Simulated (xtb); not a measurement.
xtb 6.7.1, GFN1-xTB: Hf(Cl)3(NEt2) (CC[N](CC)[Hf]([Cl])([Cl])[Cl]), 19 atoms. The geometry is a generated start, not checked to be a minimum at this level.

```yaml
method: GFN1-xTB
"--acc": 1 (default)
"--etemp (K)": 300 (default)
detailed input (--input): "none: ANC optimiser, Lindh (1995) Hessian, microcycle=20, maxdispl=1.0, hlow=0.01 (default)"
basis_functions: 80
valence_electrons: 56
```

```xyz
19

Hf     1.2867     0.7652     0.7540
Cl     3.0477     1.5737    -0.4711
Cl     2.3260     0.2698     2.7410
Cl     0.0805     2.6306     1.2663
N      0.5237    -0.7792    -0.1769
C     -0.6109    -1.4148     0.4834
C     -1.0790    -0.5971     1.7002
C      0.3290    -0.4546    -1.5831
C     -0.2750     0.9538    -1.7617
H     -1.4494    -1.5372    -0.2160
H     -0.3166    -2.4193     0.8261
H     -1.8989    -1.1102     2.2014
H     -0.2569    -0.4847     2.4224
H     -1.4328     0.3913     1.3864
H      1.3068    -0.4874    -2.0850
H     -0.3209    -1.1988    -2.0620
H      0.4385     1.7150    -1.4173
H     -0.4936     1.1388    -2.8117
H     -1.2051     1.0449    -1.1965
```

Charge 0 and multiplicity 1 are set for this test and not shown to be the ground state.

The structure is relaxed from this start with --opt LEVEL for the levels crude, sloppy, loose, lax, normal, tight, vtight, extreme, once each. Up to the end of the extreme run atoms move by at most 0.89 Å along an axis.

Task: Choose the cheapest level whose final energy lies within 1 meV of that of extreme.

Result: normal: 40 cycles against 54, ending 0.17 meV above.

| level | cycles | energy above the extreme run (meV) | gradient norm (eV/Å) |
|---|---|---|---|
| crude | 6 | 49 | 0.43 |
| sloppy | 10 | 36 | 0.27 |
| loose | 18 | 16 | 0.15 |
| lax | 33 | 1.7 | 0.095 |
| normal | 40 | 0.17 | 0.018 |
| tight | 41 | 0.15 | 0.017 |
| vtight | 52 | under 0.01 | 0.0044 |
| extreme | 54 | — | 0.00099 |
